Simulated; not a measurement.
Unnamed-code run on Fe (Im-3m, 1 atom in the cell): self-consistent single point.

Method of the run: PBE (plane waves, PAW; the unnamed code).

```yaml
crystal:
  lattice:
    - [-1.43070, 1.43070, 1.43070]
    - [1.43070, -1.43070, 1.43070]
    - [1.43070, 1.43070, -1.43070]
  atoms:
    - { symbol: Fe, position: [0.00000, 0.00000, 0.00000], spin: 2.5 }
```
(The spins are starting values, not results.)

Reference input (self-consistent single point, DFT, PBE, plane waves, default PAW files): basis.ecutwfc = 420 eV; kpoints.mp_grid.grid = 16 16 16; hamiltonian.xc = pbe; hamiltonian.pseudopotentials = {kind: paw} (the program's default PAW files); magnetization.spin_polarized = true; scf.occupations.method = gaussian; scf.occupations.width = 0.1 eV. This run's input differs from it in these lines:

Unnamed-code input:
```diff
@@ -11,3 +11,3 @@
 kpoints:
-  mp_grid: { grid: [16, 16, 16] }
+  mp_grid: { grid: [11, 11, 11], shift: [0.5, 0.5, 0.5] }
 hamiltonian:
```

Log, with long lists cut:

```
SCF iter   1: F=—  HF=-4480.568034 eV  |F-HF|=—  |Δ(HF+E_count)|=         —  Δρ=8.28e-2 (↑8.28e-2 ↓6.95e-2)  dr2=1.57e0  dr2_m=9.26e-2  M=2.092 μB ∫|m|=2.126 μB  β_m=0.30  ethr=3.10e-3  ⟨swp⟩=4.6  Hψ=7432  notcnv=0
Mixer restart at iter 1: flushing history
all-band conjugate gradients solve this SCF's bands
preconditioner: auto → none
   [... lines left out ...]
SCF iter   9: F=—  HF=-4480.479823 eV  |F-HF|=—  |Δ(HF+E_count)|=   1.98e-7  Δρ=2.81e-5 (↑2.78e-5 ↓2.81e-5)  dr2=2.83e-9  dr2_m=8.21e-8  M=2.157 μB ∫|m|=2.272 μB  β_m=0.98  ethr=2.42e-9  ⟨swp⟩=2.0  Hψ=2217  notcnv=0  defer=134
SCF iter  10: F=-4480.479823 eV  HF=-4480.479823 eV  |F-HF|=3.36e-9  |Δ(HF+E_count)|=   1.89e-9  Δρ=4.33e-6 (↑3.15e-6 ↓4.33e-6)  dr2=4.51e-9  dr2_m=1.42e-10  M=2.157 μB ∫|m|=2.272 μB  ethr=1.77e-11  ⟨swp⟩=4.5  Hψ=5934  notcnv=0
SCF 1 converged in 10 iterations: F = -4480.479823 eV  dr2 = 4.51e-9
Magnetization: 2.1570 μB (9.0785 up, 6.9215 down)
Absolute magnetization: 2.2716 μB (∫|ρ↑−ρ↓|, with the PAW one-centre terms)
Spin contamination: 0.0355 ħ² per cell (⟨S²⟩ above its minimum at these occupations)
Per-site moments (μB) at R_I (Å): [(2.2041541906399753, 1.0221900274305864)]
Free energy (F): -4480.479823 eV
Internal energy: -4480.474113 eV  (E = F + TS)
E sigma→0 (E₀):  -4480.476968 eV
Entropy (-TS):   -0.005710 eV (-5.710 meV/atom)
Fermi energy:    17.819143 eV
--- Forces (eV/Å), atoms counted from 1 ---
  atom   1  Fe    -0.00000000    -0.00000000     0.00000000
--- Stress (GPa, compression-positive) ---
       -6.851895      -0.000000       0.000000
       -0.000000      -6.851895       0.000000
       -0.000000      -0.000000      -6.851895
  P = ⅓ Tr σ = -6.8519 GPa (-68.519 kbar)
  The stress holds the Pulay correction. Without it, at fixed plane waves, as pw.x and ABINIT print it: P = -6.9425 GPa
```

The run converged in 10 iterations. Against the reference run the free energy hardly moves (within 1 meV/atom), the pressure goes from -5.01 to -6.85 GPa and the size of the net moment goes from 2.25 to 2.16 μB/atom.

The starting cell has typed, rounded lattice constants, without a prior relaxation at this level. Its lattice was rescaled by up to half a per cent. With one magnetic atom in the cell only a parallel order is possible. The unnamed code's pressure includes its estimate of the finite-basis (Pulay) stress.
